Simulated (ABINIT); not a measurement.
Input and output of a self-consistent single point for MoS2 (P-3m1, 3 atoms in the cell) (ABINIT)

Level of theory: LDA (PW92), norm-conserving pseudopotentials (PseudoDojo nc-sr-04 LDA standard) (plane waves; ABINIT).

Input as run:

```
# MoS2, PseudoDojo nc-sr-04 LDA standard
pp_dirpath "./"
pseudos "Mo.upf, S.upf"
acell 3*1.0 Angstrom
rprim
         3.2274597981    0.0000000469    0.0000000000
        -1.6137299396    2.7950621514    0.0000000000
         0.0000000000    0.0000000000    6.3124700000
natom 3
ntypat 2
znucl 42 16
typat 1 2 2
xcart
         0.0000000000    0.0000000000    3.1562350000
        -0.0000000270    1.8633747832    1.6116998404
         1.6137298855    0.9316874150    4.7007701596
      Angstrom
ecut 80 Ry
ixc 7
occopt 7
tsmear 0.00367493
nband 18
kptopt 1
ngkpt 15 15 7
nshiftk 1
shiftk 0 0 0
nstep 60
toldfe 1.0e-09
prtwf 0
prtden 0
```

Output (repeated stretches shortened):

```
 Symmetries : space group P-3 m 1 (#164); Bravais hP (primitive hexag.)

 -outvars: echo values of preprocessed input variables --------
            acell      1.8897261329E+00  1.8897261329E+00  1.8897261329E+00 Bohr
             ecut      4.00000000E+01 Hartree
              ixc           7
         kptrlatt       15    0    0      0   15    0      0    0    7
          kptrlen      8.35018767E+01
            natom           3
            nband          18
            ngfft          36      36      72
             nkpt         165
            nstep          60
             nsym          12
           ntypat           2
           occopt           7
            rprim      3.2274597981E+00  4.6900000000E-08  0.0000000000E+00
                      -1.6137299396E+00  2.7950621514E+00  0.0000000000E+00
                       0.0000000000E+00  0.0000000000E+00  6.3124700000E+00
          spgroup         164
           toldfe      1.00000000E-09 Hartree
           tsmear      3.67493000E-03 Hartree
            typat      1  2  2
             xred      0.0000000000E+00  0.0000000000E+00  5.0000000000E-01
                       3.3333333333E-01  6.6666666667E-01  2.5532000000E-01
                       6.6666666667E-01  3.3333333333E-01  7.4468000000E-01
            znucl       42.00000   16.00000

== DATASET  1 ==================================================================

 Exchange-correlation functional for the present dataset will be:
  LDA: Perdew-Wang 92 LSD fit to Ceperley-Alder data - ixc=7
 Citation for XC functional:
  J.P.Perdew and Y.Wang, PRB 45, 13244 (1992)

 Real(R)+Recip(G) space primitive vectors, cartesian coordinates (Bohr,Bohr^-1):
 R(1)=  6.0990151  0.0000001  0.0000000  G(1)=  0.1639609  0.0946629  0.0000000
 R(2)= -3.0495076  5.2819020  0.0000000  G(2)= -0.0000000  0.1893257  0.0000000
 R(3)=  0.0000000  0.0000000 11.9288395  G(3)=  0.0000000  0.0000000  0.0838305
 Unit cell volume ucvol=  3.8428041E+02 bohr^3
 Angles (23,13,12)=  9.00000000E+01  9.00000000E+01  1.20000000E+02 degrees

 getcut: wavevector=  0.0000  0.0000  0.0000  ngfft=  36  36  72
         ecut(hartree)=     40.000   => boxcut(ratio)=   2.07323

12 -1012 2 -1 1602                            pspcod,pspxc,lmax,lloc,mmax
     nproj     2     2     2

12 -1012 2 -1 1132                            pspcod,pspxc,lmax,lloc,mmax
     nproj     2     2     2

   8.62314606E+02                                ecore*ucvol(ha*bohr**3)

_setup2: Arith. and geom. avg. npw (full set) are    4643.385    4643.376

--- !BeginCycle
solver: {iscf: 7, nstep: 60, nline: 4, wfoptalg: 0, }
tolerances: {toldfe: 1.00E-09, }
...

     iter   Etot(hartree)      deltaE(h)  residm     vres2
 ETOT  1  -92.261407438373    -9.226E+01 1.114E-01 2.096E+03
 ETOT  2  -90.748429928176     1.513E+00 7.593E-02 2.181E+04
 ETOT  3  -92.558453114544    -1.810E+00 1.566E-02 3.451E+01
 ETOT  4  -92.560857312558    -2.404E-03 1.080E-02 3.299E+00
 ETOT  5  -92.561235936887    -3.786E-04 3.556E-03 2.643E+00
 ETOT  6  -92.561440243304    -2.043E-04 2.524E-03 3.687E-01
 ETOT  7  -92.561462751903    -2.251E-05 3.138E-03 5.314E-03
 ETOT  8  -92.561462997012    -2.451E-07 2.112E-03 2.328E-04
 ETOT  9  -92.561463018571    -2.156E-08 1.974E-03 9.511E-06
 ETOT 10  -92.561463019455    -8.838E-10 6.446E-04 2.449E-07
 ETOT 11  -92.561463019473    -1.849E-11 6.989E-04 2.680E-10

 At SCF step   11, etot is converged :
  for the second time, diff in etot=  1.849E-11 < toldfe=  1.000E-09

 Cartesian components of stress tensor (hartree/bohr^3)
  sigma(1 1)=  2.31542819E-04  sigma(3 2)=  0.00000000E+00
  sigma(2 2)=  2.31542819E-04  sigma(3 1)=  0.00000000E+00
  sigma(3 3)=  1.30911313E-04  sigma(2 1)= -1.44638867E-13

 ----iterations are completed or convergence reached----

 reduced coordinates (array xred) for    3 atoms
       0.000000000000      0.000000000000      0.500000000000
       0.333333333333      0.666666666667      0.255320000000
       0.666666666667      0.333333333333      0.744680000000
 cartesian forces (eV/Angstrom) at end:
    1     -0.00000000000000    -0.00000000000000    -0.00000000000000
    2      0.00000000000000     0.00000000000000     0.16948203334859
    3     -0.00000000000000    -0.00000000000000    -0.16948203334859
 frms,max,avg= 7.9894597E-02 1.6948203E-01   0.000E+00  0.000E+00  0.000E+00 e/A
 length scales=  1.889726132886  1.889726132886  1.889726132886 bohr
              =  1.000000000000  1.000000000000  1.000000000000 angstroms
 Fermi (or HOMO) energy (hartree) =   0.28061   Average Vxc (hartree)=  -0.40088
 Eigenvalues (hartree) for nkpt= 165  k points:
 kpt#   1, nband= 18, wtk=  0.00063, kpt=  0.0000  0.0000  0.0000 (reduced coord)
  -1.98555   -1.03347   -1.03199   -1.03199   -0.26330   -0.20940    0.03400    0.13163
   0.13163    0.21386    0.23935    0.24434    0.24434    0.26941    0.26941    0.39726
   0.39726    0.49921
      occupation numbers for kpt#   1
   2.00000    2.00000    2.00000    2.00000    2.00000    2.00000    2.00000    2.00000
   2.00000    2.00000    2.00000    2.00000    2.00000    1.99998    1.99998    0.00000
   0.00000    0.00000
 prteigrs : prtvol=0 or 1, do not print more k-points.

--- !EnergyTerms
comment             : Components of total free energy in Hartree
kinetic             :  2.99255106619772E+01
hartree             :  2.89202832915788E+01
xc                  : -1.65798267995134E+01
Ewald energy        : -5.70819634034176E+01
psp_core            :  2.24397231302418E+00
local_psp           : -9.16479099751522E+01
non_local_psp       :  1.16587128043865E+01
internal            : -9.25612211071165E+01
'-kT*entropy'       : -2.41912356536629E-04
total_energy        : -9.25614630194731E+01
total_energy_eV     : -2.51872550086608E+03
band_energy         : -8.95572620356543E+00
...

-Cartesian components of stress tensor (GPa)         [Pressure= -5.8253E+00 GPa]
- sigma(1 1)=  6.81222379E+00  sigma(3 2)=  0.00000000E+00
- sigma(2 2)=  6.81222379E+00  sigma(3 1)=  0.00000000E+00
- sigma(3 3)=  3.85154316E+00  sigma(2 1)= -4.25542168E-09

 Calculation completed.
```

The run converged in 11 iterations.

This is the octahedral 1T form of MoS2, with one layer per cell, not the stable trigonal-prismatic 2H form. The starting cell comes from a database of computed structures (which also holds hypothetical and non-ambient phases and stackings), without a prior relaxation at this level. Spin polarisation is off. With a pressure of about -6 GPa the cell is away from its equilibrium volume at this level.

Cost on one core of a shared machine: roughly 10 min.
